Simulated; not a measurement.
SnPbO3 (Pm-3m, No. 221, 5 atoms in the cell; start mp-978952), treated with dielectric-dependent PBEsol hybrid (plane waves, PAW).

Settings: plane-wave cutoff 460 eV, 6×6×6 k mesh, Fermi–Dirac smearing 0.01 eV, exact-exchange fraction 0.158 as found, scalar-relativistic PAW data made under PBE.

Cell (relaxed with PBEsol):

PbSnO3 is modelled in the cubic space group Pm-3m (No. 221), the cubic perovskite structure, Pearson symbol cP5. Lattice parameters: a = 4.0723 Å, b = 4.0723 Å, c = 4.0723 Å, α = 90.00°, β = 90.00°, γ = 90.00°. Sn on 1b is surrounded by 6 O at 2.036 Å (octahedral). Pb on 1a is coordinated by no neighbour by this rule. O on 3c is coordinated by 2 Sn at 2.036 Å (linear). (Neighbours: up to the widest gap in distance over summed covalent radii, below 1.35, at either atom; cation-cation and far metal-metal contacts left out.)

### Question
Estimate the band gap, smallest direct gap on the k points sampled and Γ–Γ gap that the calculation returns.

### Answer

- band gap: 2.91 eV (on the SCF k mesh)
- smallest direct gap on the k points sampled: 4.06 eV
- Γ–Γ gap: 4.08 eV

Note: cell and atoms aren't relaxed at this level (pressure -3.1 GPa).

Spin–orbit coupling is not included; with these elements it can move the gap by several tenths of an eV or more.

Static lattice: no zero-point or thermal effects.

It cost very roughly 2.2 core-minutes of CPU time.

A start named mp-… is a Materials Project structure, which need not be a measured phase.
